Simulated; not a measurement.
# HgF2: strain along the normal

HgF2 (fluorite, Fm-3m, 14.160 Å³/atom and stress up to 0.01 GPa in the relaxed cell) under an equal strain ε in the (111) plane with the normal axis free, as in a coherent film. PBEsol in a plane-wave DFT program (PAW, default set), 420 eV, 10×10×10 Γ-centred mesh, Fermi-Dirac smearing 0.05 eV; ions are relaxed, or left where forces stay under 0.02 eV/Å, within the symmetry of each cell.

Here s stands for strain and y for normal strain.

| strain (%) | normal strain (%) |
|---|---|
| -1.25 | 2.29 |
| -0.83 | 1.51 |
| -0.42 | 0.75 |
| 0.00 | 0.00 |
| 0.42 | -0.72 |
| 0.83 | -1.41 |
| 1.25 | -2.11 |
| 2.50 | ? |

The 7 complete rows are fitted with a straight line, y against s. Means: s 0, y 0.044. About the means, the sum of products is -8.5410 and the sum of squares of s is 4.8556; the slope is their ratio. Least squares gives y = 0.044 - 1.7590·s. Residuals (row less fit): 0.047, 0.006, -0.033, -0.044, -0.025, 0.006, 0.045; standard error 0.040 (degrees of freedom: 5). The slope, -1.76 ± 0.02, is the elastic response of the normal axis.

Task: Estimate the missing y (s = 2.50); what did the run itself give?

Result: y = 0.044 - 1.7590 × 2.50 = -4.354%. The calculation gives -4.05%, 0.304% above the prediction (4.8 % of the range of y in the table). The row lies outside the fitted rows, so this is an extrapolation. From the scatter of the fitted rows alone, a prediction at this place has a standard error of 0.062%, so the miss is 4.9 times that.

A polynomial of degree 2 through the 12 other runs of the series gives -4.06 there, so most of the miss is curvature that the fit leaves out. The start is a measured cell from the literature; how it stands against other phases or cation orders wasn't checked. Spin-orbit coupling is left out, which can shift these values for the heavy elements here. Rows are the converged runs of the series near zero and its far end, less any whose ions stayed unrelaxed beside relaxed ones; series whose fitted rows scatter by over a few per cent of the range, as at a crossing or softening among them, aren't shown in this form. Most that stay on the fit to the last digits aren't either.
